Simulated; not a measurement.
Start of a relaxation of tetragonal indium (1 0 0) on alpha cristobalite (0 0 1) (film strained to the substrate, started from cuts of the bulks and a machine-learned relaxation; slabs Si14O32 and In18, which can lie off the formulas), prepared with a machine-learned potential:

```xyz
64
Lattice="5.0831 0.0000 0.0647 5.0831 10.1661 0.0770 4.1354 4.6893 24.3062" Properties=species:S:1:pos:R:3 pbc="T T T"
Si     4.1701     4.0845     5.4981
Si     9.3027     9.0349     5.5049
Si     1.1096     1.1164     2.0325
Si     6.0581     6.0593     1.8943
Si     6.7357     3.6528     3.7575
Si     6.7791     8.5899     3.6630
Si     3.8056     1.4244     7.1641
Si     8.7788     6.6062     7.4247
O      4.0488     2.9392     6.6411
O      9.0769     8.0721     6.7919
O      3.1596     3.7971     4.2620
O      8.2721     8.7324     4.2857
O      1.3986     2.0836     3.3234
O      6.6358     7.1352     2.9835
O      5.6843     4.1333     4.9015
O      5.7230     8.8084     4.8750
O      4.6632     1.3483     1.5741
O      4.4340     6.0393     1.7938
O      9.1367    10.5755     5.9949
O      3.8121     5.5126     6.1685
O      2.0122     1.5849     0.7262
O      6.5410     6.3428     0.3458
O      6.5815     4.5426     2.3834
O      6.5561     9.7419     2.5163
Si     4.2081     4.1239    12.6090
Si     9.0778     9.2404    12.8406
Si    11.4018    11.2112     9.0697
Si     6.2194     6.2422     9.2075
Si     6.7798     3.5868    10.8631
Si     6.5653     8.7840    10.9840
O      3.8709     3.3215    13.9952
O      8.9661     8.2070    14.1416
O      3.2150     3.5913    11.3798
O      8.0452     8.8319    11.6480
O      6.5235     2.1560    10.1506
O      6.2785     7.2723    10.4661
O      5.7454     3.7247    12.1215
O      5.4918     9.2356    12.1228
O      9.8935    11.2854     8.4797
O      4.7299     6.2650     8.5645
O      8.7085    10.6735    13.5566
O      4.0810     5.7218    12.7929
O      7.3653    11.4235     7.7827
O      7.2773     6.6335     8.0408
O      6.5520     4.7546     9.7617
O      6.5288     9.7507     9.6802
In     9.8000    11.6463    17.4674
In     4.6124     4.7004    17.1835
In     9.8448     7.9657    17.7527
In     7.1944     2.1545    14.1244
In     7.7211     6.3624    14.2006
In     8.2649     9.7441    15.5455
In     9.5702    11.4475    20.7456
In     4.4950     4.6832    20.7541
In     9.4917     8.0901    20.8145
In    12.2829    13.2911    18.0292
In     7.2493     6.3386    18.0303
In     7.0554     9.8793    18.4888
In     8.5409    11.3507    24.1012
In     2.6259     4.8511    24.3914
In     9.6726     7.9319    24.5322
In    11.9978    13.1355    21.2524
In     7.0255     6.2973    21.2127
In     6.8877     9.6703    21.6002
```

The numbers are results of PBE (plane waves to 420 eV, PAW), not measurements. No spin–orbit coupling; the runs are not spin-polarised. Its k-point mesh 6×3×1, Fermi–Dirac width 0.05 eV.

Held fixed: cell quantities a, b, gamma; free forces relaxed under 0.04 eV/Å.

Q: What does it relax into, and how much energy is released?

A: The energy falls by 3.404 eV, and the end has space group P1.

```xyz
64
Lattice="5.0812 -0.0002 0.1507 5.0806 10.1658 0.1905 4.5559 4.7556 23.4600" Properties=species:S:1:pos:R:3 pbc="T T T"
Si     4.4772     3.9507     5.3623
Si     9.6040     9.0499     5.3400
Si     1.3167     1.1129     1.6012
Si     6.8190     6.0167     1.7144
Si     7.0697     3.5496     3.6290
Si     7.1154     8.6636     3.4394
Si     4.3628     1.3605     7.0555
Si     8.9253     6.5609     7.2023
O      4.6634     2.8928     6.5840
O      9.2104     8.0005     6.5106
O      3.3675     3.3984     4.3139
O      8.5394     9.0477     4.1139
O      1.6312     2.0872     2.8800
O      7.2534     7.1932     2.7675
O      5.8935     4.1344     4.5804
O      5.9793     8.6551     4.5934
O      4.8373     1.2661     1.3435
O      5.2300     5.9731     1.4038
O      9.6783    10.5445     5.9716
O      4.0120     5.3935     5.9324
O      2.2463     1.4394     0.2801
O      7.6468     6.1906     0.3039
O      7.3134     4.5670     2.3639
O      6.7796     9.7322     2.2452
Si     4.4519     4.3188    12.3247
Si     9.0481     9.5091    12.6307
Si    11.9249    11.1995     9.1131
Si     6.3371     6.2530     8.9387
Si     7.0117     3.6934    10.6725
Si     6.6418     8.7549    10.8473
O      3.9822     3.5459    13.7087
O      9.2569     8.7774    14.0982
O      3.4283     3.9282    11.0978
O      7.8259     8.5345    11.9800
O      6.9369     2.2229    10.0067
O      6.4095     7.3074    10.1650
O      5.9623     3.7613    11.9275
O      5.2967     9.3178    11.5448
O     10.4291    11.1365     8.4746
O      4.8435     6.3004     8.3019
O      8.6045    11.0411    12.6991
O      4.5152     5.9154    12.5639
O      7.9023    11.4083     7.7457
O      7.3978     6.5921     7.7529
O      6.6340     4.7698     9.5172
O      7.1684     9.7921     9.7110
In    10.8678    11.5477    18.0060
In     5.2544     3.4225    15.5370
In     9.0534     6.7171    17.6547
In     7.4932     1.9675    14.0567
In     8.1510     6.8701    13.8477
In     8.8171     9.8013    16.1244
In     8.7546    11.7801    20.2197
In     3.7756     5.3260    20.2498
In     8.8070     8.5794    20.2333
In    13.0993    13.8395    17.8698
In     6.5375     6.0450    16.0476
In     6.4140     8.5753    18.0693
In     9.0059    12.0244    23.3167
In     3.3439     4.7337    23.2384
In     8.7814     8.3741    23.8922
In    11.3457    13.6865    20.5729
In     6.2723     6.9557    21.5013
In     6.2597    10.2748    21.5086
```
